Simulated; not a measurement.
A free linear chain of Na atoms, stretched and compressed along its axis from its relaxed period of 6.663 Å, which holds two evenly spaced atoms; atoms relaxed at each length.

Method: PBE (plane waves to 420 eV, PAW). Mesh 1×1×46. No spin polarisation, so a magnetic state wasn't tested. It repeats along c; a and b span vacuum. A hypothetical model. Symmetry and one short period hold its shape; lower forms weren't sought. Pairing along the axis, which can open a gap, is among the distortions not tried. Buckling under compression is shut out by symmetry and the short period. Energies are free energies at a Fermi–Dirac width of 0.02 eV, from the unstrained cell.

| strain (%) | energy (meV a period) | axial force (nN) |
|---|---|---|
| -3.0 | +6 | -0.10 |
| -1.5 | +2 | -0.05 |
| 0.0 | 0 | 0.00 |
| +1.5 | +1 | +0.04 |
| +3.0 | +5 | +0.08 |

The slope of the force at zero strain is 3.1 nN.
